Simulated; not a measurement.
Starting geometry of a relaxation of a model of amorphous La₃₆O₅₄, as a machine-learned potential (CHGNet) left it. It is a model cell: composition and starting density were chosen by hand, and all elements were melted together.

```xyz
90
Lattice="11.8583 0.0000 0.0000 0.0000 11.8583 0.0000 0.0000 0.0000 11.8583" Properties=species:S:1:pos:R:3 pbc="T T T"
La     6.8761     0.3039    10.2541
La     4.7707     2.8073     0.5464
La     1.0115     7.8067    10.4915
La     7.4444    11.6908     6.6187
La     9.4583     8.9680     4.7066
La     9.6217     9.6868     8.7994
La     1.0842     3.5438     6.2690
La     1.9584     1.5223     2.5520
La     0.5478     5.0510     3.0934
La     9.3148    10.5558     0.9124
La     7.3207     4.4939    10.7786
La     6.1139     9.0566     2.6310
La    10.1757     5.5803     9.2200
La     4.0171    10.7980     0.2681
La     1.0689     3.9218    11.3075
La     6.6410     1.0099     2.7803
La     9.8155     6.8098     1.0239
La     0.4709     7.2847     6.7898
La     0.6277    11.4138    10.9853
La     6.4253     7.5771     6.5098
La    10.6141     1.5620     8.9074
La     9.7064     2.5230     0.7583
La     0.9415     9.4260     2.5556
La     4.2970     4.2773     4.6128
La     3.6707     1.5484     8.6078
La     3.6564     6.3676     0.9571
La     3.8419     9.4484     8.5437
La     9.5172     5.1848     5.4904
La     3.9062     5.6756     8.5729
La     6.6664     8.2605    10.8991
La     0.5966    11.2109     6.4356
La     3.2092     7.5615     4.6711
La     3.8731    11.0472     5.0081
La    10.1134     1.4532     4.6652
La     6.8255     3.4368     7.1343
La     6.9395     5.3517     2.6775
O      7.3152     8.0111     4.3552
O     10.0365     3.3943    10.3392
O      5.7733     3.3262     2.8930
O     11.5041     9.3442    11.8225
O     10.0718     7.3143     6.0785
O      1.1609     9.0625     5.1831
O     11.5602     5.0654     7.3474
O      2.2824     3.3260     4.0896
O     10.0918    11.0993     5.6125
O     11.5260     5.9351    11.3431
O      1.5756     5.8625     5.1460
O      1.1113     1.8886    10.0009
O     10.3253     6.1242     3.1994
O      4.8454     8.4681     0.6351
O      5.6790     5.1485     0.4308
O      4.5879     9.0632     6.1687
O     10.4914     9.3559     2.6660
O      8.2356     1.9210     5.8265
O      3.2856     3.4320     7.2523
O      5.4096     7.5172     8.8321
O      4.6347     6.1765     3.2120
O     11.6589     1.5922     6.7523
O      8.3887     6.5454    10.4877
O      7.9516     9.4178     7.1200
O      2.6028     5.8912    10.6920
O      1.7348     7.2026     2.3134
O      6.7848    10.9571     1.3926
O     11.5037    11.1216     8.7280
O      8.3308     9.9582    10.7050
O      4.4570     1.0652    10.7769
O     10.2992     0.4367    11.5767
O      1.7387    11.3026     1.2412
O      2.9549    11.4938     7.3412
O      2.4492     9.9072    10.5021
O      7.1525     4.9151     5.1311
O      8.6649     0.2378     8.6519
O      7.7924     7.9645     1.2985
O      2.3124     7.6507     8.3066
O      1.6703     0.1459     4.3614
O      9.0401     1.0418     2.5717
O     11.0839     3.6301     4.6366
O      4.5382     6.0480     6.2245
O     11.1687     7.8218     8.8987
O      0.0602     3.0960     1.4752
O      8.6123     4.7275     1.1136
O      3.7765     9.4976     3.3304
O      7.1654     2.1797    11.7784
O      8.5237     4.6792     7.7739
O      5.6528     4.1040     9.1305
O      2.7777     3.9065     1.0082
O      5.4350    10.2911    10.1726
O      6.1147    11.5146     4.5458
O      5.9307     1.1311     7.9876
O      4.2151     0.9744     1.9554
```

Calculation: PBE, scalar-relativistic without spin-orbit coupling (plane waves to 420 eV, PAW). Sampling: the zone centre alone; Fermi-Dirac width 0.02 eV; no spin polarisation. The cell may change its volume, not its shape.

Bonds are counted up to La-La 3.96 Å, La-O 3.14 Å, O-O 1.58 Å. Two cations that share two anions don't count as bonded, nor two that share one unless they lie closer than La-La 3.85 Å.

Problem. What does the relaxation do?

Solution. The energy falls by 26 meV/atom in 29 steps, and the largest force component goes from 0.31 to 0.014 eV/Å. Self-consistency was reached. The volume changes by -6.0 %, to 1567.7 Å³ (the energy change holds a step of up to some meV/atom where a fresh plane-wave basis is taken at the new cell). Stress components of up to 1.6 GPa stay. Mean coordination at one set of cut-offs (metal atoms count anions alone where O, N, F or Cl are present): La 5.92 to 6.25, O 3.94 to 4.17.

Problem. Which 6 atoms move most, and how (Å, apart from the cell's own change and a common shift)?

Solution. 
| atom | dx | dy | dz |
|---|---|---|---|
| O44 | 0.74 | -1.00 | 0.64 |
| O89 | -0.63 | -0.11 | -1.05 |
| O86 | 0.23 | 0.36 | 1.04 |
| O55 | -0.59 | 0.10 | 0.90 |
| O72 | -0.72 | 0.69 | -0.27 |
| O84 | 0.33 | -0.81 | 0.07 |
